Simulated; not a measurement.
## BaTiO₃ under load (space group Cmmm): band-edge transport data

Given:

```xyz
5
Lattice="3.9588 -0.0156 0.0000 -0.0156 3.9588 0.0000 0.0000 0.0000 3.9776" Properties=species:S:1:pos:R:3 pbc="T T T"
Ba     1.9716     1.9716     1.9888
Ti     0.0000     0.0000     0.0000
O      1.9794    -0.0078     0.0000
O     -0.0078     1.9794     0.0000
O      0.0000     0.0000     1.9888
```

Method: PBEsol with spin-orbit coupling, rigid bands (plane waves, PAW). Condition of this run: uniaxial stress along [110] of 2 GPa (compression positive) (the target of the relaxation). How the cell was made: cell and atoms relaxed with PBEsol, then loaded as said.

The band gap is 1.79 eV and the electron conductivity mass (300 K, dilute) is 0.75 (x), 0.75 (y), 0.63 (z) mₑ. The hole conductivity mass (300 K, dilute) comes out as 1.70 (x), 1.70 (y), 2.2 (z) mₑ, the effective density of states N_c (300 K) is 4.3e19 cm⁻³ and the effective density of states N_v (300 K) comes out as 3.0e20 cm⁻³. The density-of-states mass, electrons is 1.44 mₑ and the density-of-states mass, holes is 5.2 mₑ. The Seebeck coefficient, n-type 1e19 cm⁻³, 300 K comes out as -402 μV/K and the Seebeck coefficient, p-type 1e19 cm⁻³, 300 K is 546 μV/K.

Rigid bands; masses and Seebeck coefficients take one relaxation time τ for all states and one kind of carrier; polarons and phonon drag are left out.

The cell is the cubic, non-polar perovskite (the high-temperature phase of BaTiO3), which the load strains to Cmmm; Ti stays at the centre of its octahedron. The form stable at room temperature and pressure is the polar tetragonal one (space group No. 99).
